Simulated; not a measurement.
Terminations of the (110) surface of silicon, measured from the surface 'H on every dangling bond'. Atoms come from or go to: B: alpha boron, C: graphite, Cl: ½ Cl2(g), F: ½ F2(g), Ge: germanium, H: ½ H2(g), N: ½ N2(g), S: ⅛ S8(g), Si: silicon. ΔE is the energy of forming the row's surface from that one (negative: more stable at these reservoirs); the vacuum level's shift is aligned on the shared bottom. No zero-point or thermal terms. These are constructed structures in small cells; real faces may alloy, dewet or reconstruct in larger ones, and not all known structures of the face are among them. Slabs of about 16 Å, Fermi-Dirac smearing of 0.025 eV. Bottom of the slabs: built like the top, H on every dangling bond, free. Relaxed from the named starts with such symmetry as they have, on meshes of like density; energies extrapolated to zero smearing; spin only where a row says so; no spin-orbit coupling, no U. Brackets mark spin-polarised runs, whose order is one that fits the cell. Where a second, spin-polarised start was run, the lower counts. A dash marks a value that is undefined for that row (no clear gap, or no work function of a gapped slab) or was not read reliably on its mesh.

Level of theory: PBE (plane waves to 420 eV, PAW).

| surface | atoms added per 1x1 | ΔE per 1x1 (eV) | shift of the vacuum level (eV) | work function (eV) |
|---|---|---|---|---|
| B on one of 2 atoms under the surface, H on every dangling bond [spin start, no net moment] | +1 B, -1 Si | 1.36 | 0.84 | 5.58 |
| H on every dangling bond | none | 0.00 | 0.00 | – |
| Ge on the surface atoms and those under them, Cl on every dangling bond | +2 Cl, +4 Ge, -2 H, -4 Si | -1.62 | 1.80 | – |
| SH on every dangling bond | +2 S | -0.90 | 0.42 | – |
| NH2 on every dangling bond | +2 H, +2 N | -2.16 | -1.66 | – |
| C on one of 2 atoms under the surface, H on every dangling bond (like top atoms buckled by 0.4 Å) | +1 C, -1 Si | 1.58 | 0.17 | – |
| C on one of 2 surface atoms, Cl on every dangling bond | +1 C, +2 Cl, -2 H, -1 Si | -0.57 | 0.95 | – |
| Ge on all atoms bonded under the surface atoms, Cl on every dangling bond | +2 Cl, +2 Ge, -2 H, -2 Si | -2.51 | 1.15 | – |
| Ge on all atoms bonded under the surface atoms, no caps (top atoms held level by symmetry, buckling not tried) | +2 Ge, -2 H, -2 Si | 2.32 | 0.63 | 4.90 |
| Ge on the surface atoms and those under them, no caps (top atoms held level by symmetry, buckling not tried) | +4 Ge, -2 H, -4 Si | 1.79 | 0.47 | 4.98 |
| F on every dangling bond | +2 F, -2 H | -7.08 | 1.83 | – |
| Ge on one of 2 atoms of the third shell, Cl on every dangling bond | +2 Cl, +1 Ge, -2 H, -1 Si | (withheld) | 1.22 | – |

Q: Complete the blanks.

A: 
- Ge on one of 2 atoms of the third shell, Cl on every dangling bond, ΔE per 1x1 (eV): -2.58
